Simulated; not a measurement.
**rock-salt TiN (0 0 1) on HfSiO4 (0 0 1) (film strained to the substrate, started from cuts of the bulks and a machine-learned relaxation; slabs Hf12Si12O44 and N30Ti30, which can lie off the formulas)**

A periodic stack without vacuum, rock-salt TiN (0 0 1) on HfSiO4 (0 0 1) (film strained to the substrate, started from cuts of the bulks and a machine-learned relaxation; slabs Hf12Si12O44 and N30Ti30, which can lie off the formulas): substrate slab Hf12Si12O44, film N30Ti30, surface cells [[0, 1], [-1, 0]] and [[-3, -1], [-1, -2]], film strained by -1.0 and -1.0 %, outermost planes HfSi/HfSi and NTi/NTi as cut, which need not be the usual terminations and can put a slab off its formula.

The start was prepared with a machine-learned potential, and the result is one local minimum, with the in-plane cell held and forces under 0.04 eV/Å; the film can end far from its bulk form.

Level of theory: PBE (plane waves to 420 eV, PAW). Scalar-relativistic, without spin–orbit coupling; the runs are not spin-polarised; PBE gaps are too small against experiment. Its k-point mesh 4×4×1, Fermi–Dirac width 0.05 eV.

```
Quantity                                                                                    Value
--------------------------------------------------------------------------------  ---------------
interface area                                                                            44.2 Å²
period                                                                                    31.75 Å
heights between the nearest atoms of the two slabs at the two interfaces          2.11 and 2.11 Å
Hf–Ti contacts across the interfaces within 1.22 times the sum of covalent radii   8, mean 3.24 Å
Hf–N contacts across the interfaces within 1.22 times the sum of covalent radii    2, mean 2.12 Å
Si–Ti contacts across the interfaces within 1.22 times the sum of covalent radii   2, mean 2.47 Å
O–Ti contacts across the interfaces within 1.22 times the sum of covalent radii    2, mean 2.73 Å
hole barrier (PBE)                                                                        3.38 eV
electron barrier (PBE)                                                                    1.92 eV
```

```xyz
128
Lattice="6.6453 0.0002 0.0249 0.0003 6.6436 -0.1648 1.2289 0.3090 31.7595" Properties=species:S:1:pos:R:3 pbc="T T T"
Hf     6.4390     6.3147     5.4160
Hf     3.1302     6.1302     1.0246
Si     6.4602     2.8335     1.1105
Si     6.4455     6.2210     2.3237
O      1.8964     2.9876     4.5017
O      1.0948     6.0132     1.3105
O      1.0581     2.9201     2.1599
O      6.3830     5.0438     3.5212
O      5.2118     2.8776     2.1814
Hf     3.1335     2.9285     2.6490
Hf     6.4470     2.9525     4.0720
Si     3.1225     6.2959     3.9732
Si     3.1176     3.0025     5.5926
O      5.1664     6.3504     1.2981
O      3.1706     4.9972     2.9684
O      4.3484     2.9504     4.5137
O      3.0875     0.8580     3.0236
O      4.3424     6.3526     5.0587
O      1.8927     6.2970     5.0484
O      6.4990     0.8286     3.6120
Hf     6.4177     6.4694    11.4743
Hf     3.1115     6.3636     6.9876
Si     6.4353     3.0337     7.0526
Si     6.4293     6.3951     8.4646
O      1.8760     3.1208    10.4775
O      6.4448     1.7807     5.9870
O      1.0135     6.3664     7.3625
O      6.4348     4.2320     5.9284
O      1.0091     3.0670     8.1244
O      6.4239     5.1998     9.5886
O      5.2075     3.0580     8.1400
O      3.1260     4.2588     6.6317
Hf     3.1065     3.0778     8.5744
Hf     6.4237     3.1109    10.0525
Si     3.1008     6.4367     9.9975
Si     3.0950     3.1539    11.5743
O      5.2078     6.3685     7.3780
O      3.1035     5.1866     8.9342
O      4.3229     3.1301    10.4872
O      3.1061     0.9886     9.0384
O      4.3224     6.4631    11.0836
O      3.1003     1.8050     6.6990
O      1.8714     6.4651    11.0751
O      6.4264     1.0018     9.6925
Hf     6.3937     6.6750    17.4378
Hf     3.0894     6.5157    13.0461
Si     6.4115     3.1863    13.0343
Si     6.4054     6.5398    14.4883
O      1.8256     3.2630    16.4410
O      6.4036     1.9308    11.9941
O      0.9904     6.5393    13.3888
O      6.4296     4.3846    11.9289
O      0.9872     3.1989    14.1003
O      6.4400     5.3276    15.5958
O      5.1807     3.2367    14.1135
O      3.0850     4.4068    12.6397
Hf     3.0816     3.2327    14.5549
Hf     6.3954     3.2603    15.9782
Si     3.0787     6.6044    16.1387
Si     3.0681     3.3395    17.5169
O      5.1858     6.4834    13.4028
O      3.0266     5.3557    15.0130
O      4.3172     3.3062    16.4464
O      3.1432     1.1407    15.1084
O      4.3573     6.4682    17.1638
O      3.0950     1.9556    12.6990
O      1.7845     6.8083    17.1289
O      6.3558     1.1886    15.6656
N      3.0569     3.4860    22.0435
N      7.0407     4.8155    21.9323
N      1.7321     0.8240    22.0130
N      5.7178     2.1512    21.9900
N      4.3831     6.1428    21.8934
N      2.3976     5.4286    19.8127
N      6.3905     0.1008    19.7214
N      7.7233     2.7693    19.8771
N      5.0547     4.0914    19.8276
N      3.7336     1.4316    19.9105
N      3.0410     3.5901    26.2249
N      7.0279     4.9252    26.1945
N      1.7088     0.9312    26.2711
N      5.6963     2.2650    26.2576
N      4.3708     6.2498    26.1796
N      2.3861     5.5356    24.0896
N      6.3695     0.2171    24.2061
N      7.6991     2.8771    24.1605
N      5.0437     4.2023    24.1285
N      3.7123     1.5418    24.1915
N      3.0188     3.6979    30.5076
N      7.0081     5.0362    30.4764
N      1.6993     1.0386    30.5470
N      5.6869     2.3758    30.5605
N      4.3527     6.3674    30.6654
N      2.3634     5.6425    28.3477
N      6.3580     6.9679    28.3278
N      7.6837     2.9815    28.3426
N      5.0229     4.3157    28.3962
N      3.7000     1.6515    28.4530
Ti     2.3867     5.4690    21.9499
Ti     6.3793     0.1611    22.0226
Ti     7.7031     2.8210    22.0392
Ti     5.0537     4.1462    21.9944
Ti     3.7309     1.5024    22.0499
Ti     3.0660     3.4328    19.9842
Ti     7.0706     4.6945    19.8988
Ti     1.7966     0.7914    19.9940
Ti     5.7124     2.1714    19.9371
Ti     4.3299     6.0717    19.8701
Ti     2.3760     5.5885    26.2285
Ti     6.3585     6.9174    26.2243
Ti     7.6869     2.9245    26.2760
Ti     5.0362     4.2678    26.2599
Ti     3.7091     1.5900    26.3262
Ti     3.0531     3.5425    24.1098
Ti     7.0308     4.8771    24.0600
Ti     1.7185     0.8781    24.1320
Ti     5.7044     2.1993    24.1258
Ti     4.3824     6.1938    23.9974
Ti     2.3010     5.6754    30.3666
Ti     6.4142     7.0399    30.3505
Ti     7.6762     3.0349    30.4024
Ti     5.0286     4.2954    30.4523
Ti     3.6694     1.7720    30.4825
Ti     3.0376     3.6464    28.3461
Ti     7.0096     4.9643    28.3361
Ti     1.7080     0.9977    28.4103
Ti     5.6873     2.3217    28.3916
Ti     4.3627     6.3052    28.3622
```
